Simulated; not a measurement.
# Thickness series in Os

Start from Os in the hcp (Mg type) structure (space group P6_3/mmc, No. 194; a = 2.755 Å, c = 4.344 Å). Axes: x lies along a and z along c of the hexagonal cell.

Free-standing slabs (1 atom(s) a layer) normal to the z axis with 15 Å of vacuum; in-plane cell held at bulk.

Computed with an electronic-structure code, PBE, PAW, cutoff 420 eV, spin-orbit coupling left out, earlier PAW set.

Notes on the quantities. excess energy per area of both faces: slab less bulk energy over the cell's area: twice a surface energy; uncertain by up to 0.2 J/m²; layer's space group: with vacuum.

```csv
change,excess energy per area of both faces,layer's space group,thickness between the outermost nuclei
1 layer,–,P6/mmm (No. 191),–
2 layers,___,P-3m1 (No. 164),2.02 Å
3 layers,___,P-6m2 (No. 187),4.19 Å
4 layers,6.1 J/m²,P-3m1 (No. 164),6.39 Å
5 layers,6.1 J/m²,P-6m2 (No. 187),8.56 Å
6 layers,___,P-3m1 (No. 164),10.71 Å
7 layers,___,P-6m2 (No. 187),12.90 Å
```

**Question.** Some entries are withheld; estimate them.

**Answer.** 
- 2 layers, excess energy per area of both faces: 5.67 J/m²
- 3 layers, excess energy per area of both faces: 5.7 J/m²
- 6 layers, excess energy per area of both faces: 5.9 J/m²
- 7 layers, excess energy per area of both faces: 6.0 J/m²

Slab and bulk use different k-meshes, which limits the precision of the excess energy. Stability against distortions was not tested. All final runs are without spin polarisation.
